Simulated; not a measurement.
Structure of amorphous Si8Al22O49 (periodic cell):

```
CELL_PARAMETERS angstrom
      9.89810     0.07011     0.04954
      0.07011    10.02584     0.07706
      0.04954     0.07706     9.98735
ATOMIC_POSITIONS crystal
  Si 0.26737 0.67714 0.29906
  Si 0.61179 0.42548 0.52219
  Si 0.08194 0.43262 0.37557
  Si 0.23175 0.15445 0.29273
  Si 0.55196 0.75962 0.22806
  Si 0.84867 0.11002 0.66772
  Si 0.72789 0.28691 0.06522
  Si 0.19644 0.05282 0.00668
  Al 0.18916 0.77770 0.56758
  Al 0.97841 0.25458 0.00182
  Al 0.09414 0.91878 0.32066
  Al 0.35123 0.33850 0.66327
  Al 0.78426 0.53171 0.24969
  Al 0.10044 0.52428 0.69121
  Al 0.62789 0.12302 0.43998
  Al 0.81982 0.74603 0.03730
  Al 0.55308 0.08965 0.73505
  Al 0.54702 0.80786 0.94103
  Al 0.43487 0.26539 0.95440
  Al 0.42731 0.80812 0.72020
  Al 0.31094 0.06079 0.55907
  Al 0.07114 0.54252 0.10671
  Al 0.64729 0.71323 0.50504
  Al 0.89697 0.91039 0.51898
  Al 0.11588 0.76784 0.88831
  Al 0.81053 0.02404 0.20397
  Al 0.83112 0.70014 0.76415
  Al 0.50338 0.07285 0.15177
  Al 0.32265 0.54996 0.90730
  Al 0.82321 0.38582 0.74814
  O  0.92543 0.53450 0.74921
  O  0.80059 0.76567 0.59278
  O  0.80251 0.90976 0.08229
  O  0.15098 0.06622 0.17384
  O  0.35388 0.11269 0.01338
  O  0.85127 0.18182 0.11813
  O  0.91248 0.62070 0.13112
  O  0.67771 0.67477 0.16503
  O  0.94021 0.76442 0.88996
  O  0.19837 0.90489 0.94997
  O  0.77205 0.05374 0.52468
  O  0.25343 0.45762 0.76493
  O  0.51095 0.93463 0.81586
  O  0.92835 0.45231 0.33090
  O  0.44990 0.42527 0.54665
  O  0.06785 0.38071 0.06170
  O  0.41613 0.66738 0.22582
  O  0.15085 0.28768 0.33398
  O  0.21206 0.03339 0.40845
  O  0.81675 0.32923 0.92546
  O  0.39263 0.15655 0.26691
  O  0.40482 0.42622 0.99492
  O  0.72106 0.11173 0.77189
  O  0.18050 0.79748 0.23008
  O  0.28890 0.68888 0.45667
  O  0.05150 0.82531 0.47420
  O  0.17133 0.54060 0.26694
  O  0.91210 0.25804 0.66877
  O  0.11018 0.47495 0.52635
  O  0.64519 0.07039 0.26923
  O  0.17314 0.62388 0.98270
  O  0.58800 0.20036 0.03797
  O  0.52888 0.71147 0.62712
  O  0.69908 0.72035 0.89547
  O  0.59482 0.81878 0.37029
  O  0.49758 0.07079 0.56053
  O  0.95788 0.98807 0.66840
  O  0.25273 0.21090 0.60964
  O  0.46030 0.23810 0.78212
  O  0.51656 0.88385 0.10930
  O  0.14415 0.69794 0.71983
  O  0.70142 0.40659 0.16161
  O  0.65807 0.29061 0.44866
  O  0.92206 0.97129 0.33099
  O  0.68167 0.44659 0.66871
  O  0.29491 0.90024 0.63845
  O  0.08799 0.14315 0.92688
  O  0.67393 0.55329 0.42191
  O  0.41034 0.70686 0.87503
```

Methods: PBE, scalar-relativistic without spin-orbit coupling; r2SCAN, scalar-relativistic without spin-orbit coupling; HSE06, scalar-relativistic without spin-orbit coupling. Neutral PBE cell, which sets geometry, pressure and energy: sampling: a 2×2×2 Γ-centred mesh; Fermi-Dirac width 0.02 eV; no spin polarisation. Exact exchange is cut at the faces of this 10 Å cell, which leaves hybrid gaps a finite-size error.

The cell was made by melting and quenching with the CHGNet potential and then relaxed with DFT. O atoms were pushed apart during the dynamics, to hinder bonds among them. The hot cell started wider than the set density and was brought back towards it in steps. It is the lowest in DFT energy of 2 quenches. It is a model cell: composition and starting density were chosen by hand, and all elements were melted together. No dispersion term was used. The quench was far faster than any real one, so the model tends to hold more defects than a real film. A cell of this size samples the disorder only roughly. Volume and shape were free in the relaxation.

Q: Give the pressure, the energy against reference phases and the spacing of the highest filled and lowest empty levels.

A: 
```yaml
Pressure on a 2×2×2 Γ-centred mesh: 0.2 kbar
Largest force and stress component on that mesh (the relaxation ran on the zone centre alone): 0.03 eV/Å and 0.0 GPa
Energy relative to corundum + alpha cristobalite (lowest mix at this level among the phases computed, not always the ambient ones): 0.148 eV/atom
Level gap on a 2×2×2 Γ-centred mesh (PBE): 3.55 eV
Level gap at the zone centre (PBE): 3.57 eV
Level gap at the zone centre (r2SCAN): 4.19 eV
Level gap at the zone centre (HSE06): 5.29 eV
Distance between the nearest levels spread over more than a fifth of the atoms or a third of the atoms of their main element (six at least) (PBE, zone centre): 4.55 eV
```

Q: At PBE and the zone centre, how localised are the states just below and above the Fermi level (participation number: the atoms over which a state spreads)?

A: The highest filled state is spread over 4.3 atoms' worth, largest on O45, with weights by element (charge in smoothed Voronoi cells) O 0.95, Al 0.04, Si 0.01. The lowest empty state is spread over 65.6 atoms' worth, largest on Al27, with weights by element (charge in smoothed Voronoi cells) O 0.61, Al 0.32, Si 0.07.

At PBE the levels at the filled edge of the gap are localised (band-tail or defect states), and the nearest spread-out levels lie 4.6 eV apart at the zone centre.

Cut-offs for bonds: Si-Si 2.60 Å, Si-Al 2.55 Å, Si-O 1.96 Å, Al-Al 2.66 Å, Al-O 2.26 Å, O-O 1.58 Å. Two cations that share two anions don't count as bonded, nor two that share one unless they lie closer than Si-Si 2.38 Å, Si-Al 2.48 Å, Al-Al 2.59 Å.

Added carriers, by PBE, scalar-relativistic without spin-orbit coupling run with an electronic-structure code on the zone centre alone. Charged cells keep the cell fixed and stand in a uniform background, with no image correction, at a width of 0.01 eV; where the count is odd the moment is locked at 1 μB, unless the neutral cell bore moments. Each starts from the undistorted neutral geometry alone. PBE's self-interaction favours spread-out carriers, so it can miss traps that a hybrid finds.

Q: What happens at PBE when the cell takes an extra electron and the atoms relax?

A: Relaxation lowers the charged cell by 0.02 eV. The largest moves are O51 0.02 Å, O65 0.02 Å, O74 0.02 Å, Al13 0.02 Å. The level that holds the added charge spreads over 64.3 atoms' worth, most on Al27 (weight 0.04): a carrier spread over the cell. No bond crosses its cut-off with a change of over 0.15 Å (metal-metal contacts aside). Made neutral again at that geometry, the cell lies +0.02 eV from the neutral start.

Q: What happens at PBE when the cell takes a hole and the atoms relax?

A: Relaxation lowers the charged cell by 0.11 eV. The largest moves are O73 0.15 Å, O68 0.10 Å, O63 0.07 Å, O45 0.06 Å. The level that was emptied spreads over 6.6 atoms' worth, most on O45 (weight 0.30): a partly localised carrier. No bond crosses its cut-off with a change of over 0.15 Å (metal-metal contacts aside). Made neutral again at that geometry, the cell lies +0.19 eV from the neutral start.
